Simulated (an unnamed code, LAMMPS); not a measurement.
# Amorphous Si, 1000 atoms, melt quenched at 3 K/ps, density 0.99 of the crystal's

Cell 27.44 × 27.44 × 27.44 Å, Si1000, 1000 atoms. Prepared with LAMMPS with modified Tersoff potential of Kumagai et al. (Si.tersoff.mod): melt at 3000 K, cooled from 1900 to 500 K at 3 K/ps at fixed volume, minimised. 

All values below come from PBE, support functions at accuracy medium on the grid of 420 eV (PAW; the unnamed code).

Basis: localised support functions (accuracy medium) on a full density matrix. k-points: zone centre alone; occupations: Fermi-Dirac, 0.030 eV; spin polarisation not allowed. Spin-orbit coupling is left out.

Geometry partly relaxed: the largest remaining force component is 0.125 eV/Å.

```
Quantity                                                                                  Result
--------------------------------------------  --------------------------------------------------
energy over the perfect crystal(s), per atom                                       0.190 eV/atom
electronic character of the cell                                no gap resolved at this smearing
coordination (neighbours within 2.815 Å)               1.5 % 3-fold, 93.2 % 4-fold, 5.3 % 5-fold
Si-Si bonds, mean ± spread                                                       2.392 ± 0.063 Å
bond angles, mean ± spread                                                        108.8° ± 12.3°
pressure                                                                               -0.64 GPa
cost of the final run                         roughly 90 core-minutes, 15 SCF iterations, 19 GiB
```
